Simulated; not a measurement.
## One base run on NaF (Fm-3m, 2 atoms in the cell) and variants with one or two settings moved

```
NaF
1.0
    0.00000     2.33093     2.33093
    2.33093     0.00000     2.33093
    2.33093     2.33093     0.00000
Na F
1 1
Direct
  0.00000   0.00000   0.00000
  0.50000   0.50000   0.50000
```

Base run A: the program with HSE06, default PAW files made with PBE, self-consistent single point.

Its settings: basis.ecutwfc = 420 eV; kpoints.mp_grid.grid = 8 8 8; hamiltonian.xc = hse06; hamiltonian.pseudopotentials = {kind: paw} (the program's default PAW files); scf.occupations.method = gaussian; scf.occupations.width = 0.05 eV.

The starting cell comes from a database of computed structures (which also holds hypothetical and non-ambient phases and stackings), without a prior relaxation at this level. Its lattice was rescaled by a random factor within 2.5 % of one. The program's pressure includes its estimate of the finite-basis (Pulay) stress.

ΔF is the free energy per atom less that of run A. A dash stands where there is no value to compare (another energy zero or no entropy term, no result, no spin, no clean gap, or a mesh too coarse for one). Absolute energies have different zeros for different potentials, functionals, Hubbard and dispersion terms and are not compared across them.

These are the values that this program gave, and no reference. The shifted mesh of run D keeps only part of the crystal's symmetry, hence its larger number of k-points.

Runs:
- B: hamiltonian.xc: hse06 → pbe [PBE]
- C: hamiltonian.xc: hse06 → pbe0 [PBE0]
- D: kpoints.mp_grid.shift: default → 0.5 0.5 0.5
- E: scf.convergence.dr2_threshold: default (1e-07 eV) → 1e-12 eV
- F: scf.exx.singularity: default → wigner_seitz
- G: scf.mixing.algorithm: default (the program chose MSR1) → broyden

```csv
run,ΔF (meV/atom),pressure (GPa),gap on the mesh (eV),k-points
A,0.00,-0.73,8.374,29
B,–,1.19,6.219,29
C,–,-0.77,9.143,29
D,-0.01,-0.72,8.524,60
E,0.00,-0.73,8.374,29
F,0.00,-0.73,8.374,29
G,0.00,-0.73,8.374,29
```

Run D against A: The free energy is nearly the same (within 1 meV/atom), the pressure moves little (-0.73 to -0.72 GPa) and the gap on the mesh goes from 8.374 to 8.524 eV. The material's gap has not changed: both band edges lie at Γ, which the shifted mesh leaves out, so its gap is read too large.

Run B against A: The pressure goes from -0.73 to 1.19 GPa and the gap on the mesh goes from 8.374 to 6.219 eV.

Keys are those of the program.
